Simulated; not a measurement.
Sc under a change: uniaxial strain ε_xx = −2.50 %

Consider Sc in the hcp (Mg type) structure (space group P6_3/mmc, No. 194; a = 3.3179 Å, c = 5.1860 Å; relaxed with 0.1 eV smearing). Axes: x lies along a and z along c of the hexagonal cell.

It is then changed as follows: uniaxial strain ε_xx = −2.50 %, all other strain components held at zero, atoms relaxed at fixed cell.

The values are results of PBE (PAW, no spin-orbit coupling), not measurements. Γ-centred 20×20×11 mesh, Fermi–Dirac width 0.1 eV.

- Volume per atom: 24.10 Å³ (base 24.72 Å³)
- Space group: Cmcm (No. 63) (base P6_3/mmc (No. 194))
- Shortest interatomic distance: 3.205 Å (base 3.224 Å)
- Energy relative to the base (free energy F): +5.0 meV/atom
- Pressure (mean of the normal stresses, compression positive): 1.5 GPa (base 0.0 GPa)
- Band gap: zero (base zero)
- Stress (xx, yy, zz, yz, xz, xy; compression positive): (2.6, 1.0, 0.8, 0.0, 0.0, 0.0) GPa

Final structure:

```yaml
crystal:
  lattice:
    - [3.23500, 0.00000, 0.00000]
    - [-1.61750, 2.87342, 0.00000]
    - [0.00000, 0.00000, 5.18600]
  atoms:
    - { symbol: Sc, position: [0.66393, 0.32786, 0.75000] }
    - { symbol: Sc, position: [0.33607, 0.67214, 0.25000] }
```

No phonon test of stability was made. The final runs are not spin-polarised.
